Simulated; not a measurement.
The reference is YN in the rock salt structure (space group Fm-3m, No. 225; a = 4.896 Å).

Structures relaxed with Kohn–Sham DFT with the r2SCAN functional, run with PAW and 500 eV plane waves, no spin-orbit coupling.

Base:

Simulated powder pattern, Cu Kα1, λ = 1.54056 Å (kinematic, ideal powder, no thermal factors, no anomalous dispersion; the 14 strongest lines at most, above 2 %, up to 2θ = 90°):

```
2θ (°)  I/Imax (%)    hkl
------  ----------  -----
31.63          100  (111)
36.68           93  (200)
52.85           61  (220)
62.91           45  (311)
66.05           20  (222)
78.01          9.3  (400)
86.60           20  (331)
89.44           28  (420)
```

Perturbation: cell and atoms relaxed at a pressure of 10 GPa.

**Question.** How do the reflections move or split?

**Answer.** 
Simulated powder pattern, Cu Kα1, λ = 1.54056 Å (kinematic, ideal powder, no thermal factors, no anomalous dispersion; the 14 strongest lines at most, above 2 %, up to 2θ = 90°):

```json
[
 {"2θ (°)": "32.21", "d (Å)": "2.777", "I/Imax (%)": "100", "hkl": "(111)"},
 {"2θ (°)": "37.36", "d (Å)": "2.405", "I/Imax (%)": "92", "hkl": "(200)"},
 {"2θ (°)": "53.86", "d (Å)": "1.701", "I/Imax (%)": "60", "hkl": "(220)"},
 {"2θ (°)": "64.16", "d (Å)": "1.450", "I/Imax (%)": "44", "hkl": "(311)"},
 {"2θ (°)": "67.38", "d (Å)": "1.389", "I/Imax (%)": "20", "hkl": "(222)"},
 {"2θ (°)": "79.66", "d (Å)": "1.203", "I/Imax (%)": "9.3", "hkl": "(400)"},
 {"2θ (°)": "88.53", "d (Å)": "1.104", "I/Imax (%)": "20", "hkl": "(331)"}
]
```

The indices refer to the base's conventional cell; one index is shown for lines that coincide.

Load acts through the strain it causes; cell and atoms are relaxed under it. No phonon test of stability was made. No other phases were tried under pressure.
